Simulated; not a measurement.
Consider a periodic stack without vacuum, hcp Mg (0 0 1) on wurtzite ZnO (1 0 0) (film strained to the substrate, started from cuts of the bulks and a machine-learned relaxation; slabs Zn10O10 and Mg8, which can lie off the formulas): substrate slab Zn10O10, film Mg8, surface cells [[0, 1], [-1, 0]] and [[-1, 1], [-1, -1]], film strained by -4.5 and +2.5 %, outermost planes OZn/OZn and Mg/Mg as cut, which need not be the usual terminations and can put a slab off its formula. Its start:

```
CELL_PARAMETERS angstrom
      5.29379     0.00000     0.01059
      0.00000     3.27949     0.02398
      1.81625     1.57128    24.91802
ATOMIC_POSITIONS crystal
  Zn 0.50665 0.38864 0.04148
  Zn 0.95558 0.19988 0.10475
  O  0.88317 0.21552 0.02588
  O  0.33031 0.21985 0.11239
  Zn 0.44335 0.70133 0.14964
  Zn 0.91014 0.64560 0.22232
  O  0.82497 0.68203 0.14473
  O  0.28772 0.64918 0.22489
  Zn 0.39656 0.12885 0.26273
  Zn 0.87047 0.07723 0.33812
  O  0.77657 0.12489 0.26134
  O  0.24928 0.07838 0.33856
  Zn 0.35953 0.55789 0.37658
  Zn 0.83665 0.51143 0.45391
  O  0.73914 0.55641 0.37701
  O  0.21574 0.51088 0.45243
  Zn 0.32742 0.99017 0.49034
  Zn 0.78003 0.97607 0.57222
  O  0.70358 0.99178 0.49201
  O  0.16899 0.96313 0.56529
  Mg 0.70967 0.54121 0.66660
  Mg 0.23757 0.43673 0.60661
  Mg 0.19502 0.53844 0.74100
  Mg 0.68408 0.01396 0.76789
  Mg 0.57266 0.47475 0.86830
  Mg 0.08834 0.98220 0.85343
  Mg 0.16889 0.38641 0.96993
  Mg 0.72305 0.93855 0.96422
```

The start was prepared with a machine-learned potential, and the result is one local minimum, with the in-plane cell held and forces under 0.04 eV/Å; the film can end far from its bulk form.

All values below come from PBE (plane waves to 420 eV, PAW). No spin–orbit coupling; the runs are not spin-polarised; PBE gaps are too small against experiment. Its k-point mesh 6×10×1, Fermi–Dirac width 0.05 eV.

### Question
Predict the relaxed interface.

### Answer
interface area: 17.4 Å²
period: 24.99 Å
heights between the nearest atoms of the two slabs at the two interfaces: 0.72 and 0.44 Å
Mg–Zn contacts across the interfaces within 1.22 times the sum of covalent radii: 7, mean 2.91 Å
Mg–O contacts across the interfaces within 1.22 times the sum of covalent radii: 5, mean 2.02 Å
